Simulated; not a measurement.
## Response to strain in SnO

The reference is SnO in the litharge type structure (space group P4/nmm, No. 129; a = 3.837 Å, c = 4.759 Å; layered, stacked along the Cartesian z axis). Axes: x, y, z lie along a, b, c of the conventional cell.

Strains are applied to the cell and any free atomic positions relax; under biaxial strain the out-of-plane vector relaxes too.

All numbers come from an electronic-structure code, PBE-D3(BJ), PAW, cutoff 420 eV, no spin-orbit coupling.

Notes on the quantities. pressure: mean of the normal stresses, compression positive.

```tsv
case	pressure	volume per atom	space group	band gap
base	0.0 GPa	17.52 Å³	P4/nmm (No. 129)	zero
biaxial strain −1.94 %, plane normal [001], relaxed out of plane	…	17.04 Å³	P4/nmm (No. 129)	zero
biaxial strain −0.59 %, plane normal [001], relaxed out of plane	0.7 GPa	17.38 Å³	P4/nmm (No. 129)	zero
biaxial strain +1.35 %, plane normal [001], relaxed out of plane	-1.4 GPa	17.82 Å³	P4/nmm (No. 129)	…
biaxial strain +1.64 %, plane normal [001], relaxed out of plane	-1.7 GPa	17.89 Å³	P4/nmm (No. 129)	0.25 eV
isotropic strain −4.55 %	9.0 GPa	15.23 Å³	P4/nmm (No. 129)	zero
isotropic strain −3.61 %	6.5 GPa	15.69 Å³	P4/nmm (No. 129)	zero
uniaxial strain ε_yy = −0.77 %	…	17.38 Å³	Pmmn (No. 59)	zero
uniaxial strain ε_zz = +4.02 %	-0.7 GPa	18.22 Å³	P4/nmm (No. 129)	0.20 eV
tensor shear ε_yz = −0.62 %	0.0 GPa	17.51 Å³	P2_1/m (No. 11)	zero
```

Question: Some entries are withheld; estimate them.

Answer: 
- biaxial strain −1.94 %, plane normal [001], relaxed out of plane, pressure: 2.3 GPa
- biaxial strain +1.35 %, plane normal [001], relaxed out of plane, band gap: 0.21 eV
- uniaxial strain ε_yy = −0.77 %, pressure: 0.5 GPa

Stability against distortions was not tested. The final runs are not spin-polarised. The zero or small gap of SnO can change with the level of theory.
